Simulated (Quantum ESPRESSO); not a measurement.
**Quick settings and what they miss: ZrS₂ (P-3m1, 3 atoms in the cell)**

Self-consistent single point.

```
CELL_PARAMETERS angstrom
      3.76410     0.00000     0.00000
     -1.88205     3.25981     0.00000
      0.00000     0.00000     6.16009
ATOMIC_POSITIONS crystal
  Zr 0.00000 0.00000 0.00000
  S  0.66667 0.33333 0.76209
  S  0.33333 0.66667 0.23791
```

Method: PBEsol, GBRV 1.5 ultrasoft (PBESOL) pseudopotentials (plane waves; Quantum ESPRESSO).

Base settings: ecutwfc = 40 Ry; ecutrho = 320 Ry; occupations = fixed; potentials = {Zr: zr_pbesol_v1.uspp.F.UPF, S: s_pbesol_v1.4.uspp.F.UPF}; K_POINTS = automatic 7 7 4 0 0 0; nbnd = 16; conv_thr = 1e-11 Ry.

Tight run (finer mesh or higher cutoff; not a proven limit): ecutwfc: 40 Ry → 56 Ry; ecutrho: 320 Ry → 448 Ry; conv_thr: 1e-11 Ry → 7.3e-11 Ry; K_POINTS: automatic 7 7 4 0 0 0 → automatic 10 10 6 0 0 0. It gave top of the valence band (on the code's own zero) 5.73 eV; gap on the k-point mesh 0.99 eV; pressure -6.91 GPa; largest force (vector length) 0.764 eV/Å.

Quick runs, as changes from the base:
- A: the base itself
- B: ecutwfc: 40 Ry → 20 Ry; ecutrho: 320 Ry → 160 Ry; K_POINTS: automatic 7 7 4 0 0 0 → automatic 8 8 8 1 1 1
- C: ecutwfc: 40 Ry → 24 Ry; ecutrho: 320 Ry → 192 Ry; K_POINTS: automatic 7 7 4 0 0 0 → automatic 3 3 3 0 0 0
- D: ecutwfc: 40 Ry → 20 Ry; ecutrho: 320 Ry → 160 Ry; occupations: fixed → smearing; nbnd: 16 → default; pseudopotentials: {Zr: zr_pbesol_v1.uspp.F.UPF, S: s_pbesol_v1.4.uspp.F.UPF} → {Zr: zr_lda_v1.uspp.F.UPF, S: s_lda_v1.4.uspp.F.UPF}; K_POINTS: automatic 7 7 4 0 0 0 → automatic 2 2 2 0 0 0; smearing: default → fd; degauss: default → 0.019992 Ry [LDA (PZ)]
- E: K_POINTS: automatic 7 7 4 0 0 0 → automatic 4 4 4 0 0 0
- F: ecutwfc: 40 Ry → 24 Ry; ecutrho: 320 Ry → 192 Ry; K_POINTS: automatic 7 7 4 0 0 0 → automatic 1 1 1 0 0 0

Energies are extrapolated to zero smearing width, which holds to low order in the width alone (under cold and Methfessel-Paxton smearing the free energy itself is taken).

Dashes: time of C, D, F, under 30 s; energy of D, another energy zero; gap of D, no gap found.

Gaps are read on each run's own mesh, which may miss the band edges.

† marks runs with another functional, U, potentials or spin treatment: their distance from the tight run is not a convergence error alone.

The count of work is k-points × plane waves × bands × iterations; it is no time. Core times come from one kind of shared machine and are given to one figure; runs under 30 s give none.

The starting cell comes from a database of computed structures (which also holds hypothetical and non-ambient phases and stackings), without a prior relaxation at this level. Its lattice was rescaled by a random factor within 2.5 % of one. In the base run, with a pressure of about -7 GPa the cell is away from its equilibrium volume at this level.

```tsv
run	energy less tight (meV/atom)	pressure less tight (GPa)	largest miss in a force vector (eV/Å)	gap on the mesh less tight (eV)	count of work / tight	core time / tight (rough)
A	1.4	0.02	0.003	0.054	0.25	0.3
B	61.1	-2.05	0.007	0.070	0.43	0.4
C	65.5	0.10	0.110	0.150	0.027	–
D†	–	-1.40	0.264	–	0.011	–
E	21.1	0.26	0.021	0.007	0.12	0.2
F	2219.9	13.78	3.840	-0.075	0.0050	–
```

Among the runs at the tight run's level, the energy misses run from 1.4 to 2219.9 meV/atom.
